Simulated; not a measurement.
The parent structure is BeSe in the zinc blende structure (space group F-43m, No. 216; a = 5.1289 Å). Axes: x, y, z lie along the cube axes.

Structures relaxed with PBEsol (PAW, scalar-relativistic without spin-orbit coupling).

Base:

Simulated powder pattern, Cu Kα1, λ = 1.54056 Å (kinematic, ideal powder, no thermal factors, no anomalous dispersion; the 8 strongest lines at most, above 2 %, up to 2θ = 90°):

```
2θ (°)  I/Imax (%)    hkl
------  ----------  -----
30.16          100  (111)
34.96           42  (200)
50.27           40  (220)
59.75           41  (311)
62.70           10  (222)
73.85          6.4  (400)
81.78           17  (331)
84.39           13  (420)
```

After one change:

Simulated powder pattern, Cu Kα1, λ = 1.54056 Å (kinematic, ideal powder, no thermal factors, no anomalous dispersion; the 8 strongest lines at most, above 2 %, up to 2θ = 90°):

| 2θ (°) | I/Imax (%) |
|---|---|
| 29.83 | 100 |
| 30.31 | 32 |
| 34.73 | 56 |
| 49.61 | 27 |
| 50.24 | 26 |
| 58.97 | 14 |
| 59.25 | 28 |
| 59.81 | 13 |

Task: Which of these changes matches the shifts?
A) biaxial strain +1.25 %, plane normal [111], relaxed out of plane
B) biaxial strain −0.83 %, plane normal [111], relaxed out of plane
C) biaxial strain +0.42 %, plane normal [111], relaxed out of plane
D) biaxial strain −1.67 %, plane normal [111], relaxed out of plane

Result: A, biaxial strain +1.25 %, plane normal [111], relaxed out of plane. Its volume per atom is 17.20 Å³ against 16.86 Å³, and its space group is R3m (No. 160).

No phonon test of stability was made.
